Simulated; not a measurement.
TiFe: response to strain

The parent structure is TiFe in the CsCl type structure (space group Pm-3m, No. 221; not spin-polarised; relaxed with 0.1 eV smearing).

```yaml
crystal:
  lattice:
    - [2.91644, 0.00000, 0.00000]
    - [0.00000, 2.91644, 0.00000]
    - [0.00000, 0.00000, 2.91644]
  atoms:
    - { symbol: Ti, position: [0.00000, 0.00000, 0.00000] }
    - { symbol: Fe, position: [0.50000, 0.50000, 0.50000] }
```

Cartesian axes are those of the cell as printed.

Strains are applied to the cell and any free atomic positions relax; under stress the whole cell relaxes.

The values are results of PBEsol/PAW, no spin-orbit coupling, not measurements.

Candidates:
(a) uniaxial strain ε_yy = −1.57 %
(b) uniaxial stress, 0.5 GPa compression along z
(c) isotropic strain −0.95 %

Notes on the quantities. energy relative to the base: free energy F.

Problem. Order them by energy relative to the base, lowest first.

Solution. (b) uniaxial stress, 0.5 GPa compression along z (0.0 meV/atom), (a) uniaxial strain ε_yy = −1.57 % (+4.0 meV/atom), (c) isotropic strain −0.95 % (+6.8 meV/atom)

Beyond what the load breaks, stability against distortions was not tested. Seeded moments were not kept for the base. All final runs are without spin polarisation.
